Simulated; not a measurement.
GaN (P6_3mc), PBE with spin-orbit coupling, rigid bands: Condition of this run: biaxial stress in the c plane of -8 GPa (compression positive) (the target of the relaxation). band gap 1.69 eV, N_c = 1.68e18 cm⁻³ and N_v = 2.87e19 cm⁻³ at 300 K, conductivity masses along z (a = (3.25, 0.00, 0.00) Å; b = (-1.62, 2.81, 0.00) Å; c = (0.00, 0.00, 5.13) Å) of 0.163 mₑ (electrons) and 0.379 mₑ (holes). Take k_BT = 0.02585 eV.

Task: Find the intrinsic carrier density and the intrinsic Fermi level.

Result: n_i = √(N_c N_v) exp(−E_g/2k_BT) = 6.94e18 × exp(−32.69) = 4.4e4 cm⁻³. The level lies (k_BT/2) ln(N_v/N_c) = 37 meV from mid-gap (positive towards the conduction band). Each 0.1 eV added to the gap lowers n_i by a factor of 6.9.

Task: What thermal injection velocity √(2k_BT/πm) limits a ballistic channel along the direction named?

Result: 1.33e7 cm/s for electrons and 8.74e6 cm/s for holes, a ratio of √(m_h/m_e) = 1.52, for dilute carriers.

Task: A film of it is 8 nm thick, with its normal along the direction named. Estimate the confinement energies in an infinite well.

Result: ħ²π²/(2m t²) = 0.376 eV·nm²/(m/mₑ × t²) gives 36.0 meV for electrons and 15.5 meV for holes, so the gap would widen to about 1.74 eV. Finite barriers and nonparabolic bands lower this, and with several valleys or bands that meet at the same edge energy the heaviest mass along the normal sets the lowest level, not this average.

Rigid, parabolic bands with the computed gap, which PBE makes far too small in GaN, so the real n_i is many orders of magnitude lower; masses take one relaxation time for all states. Geometry: cell and atoms relaxed with PBEsol.
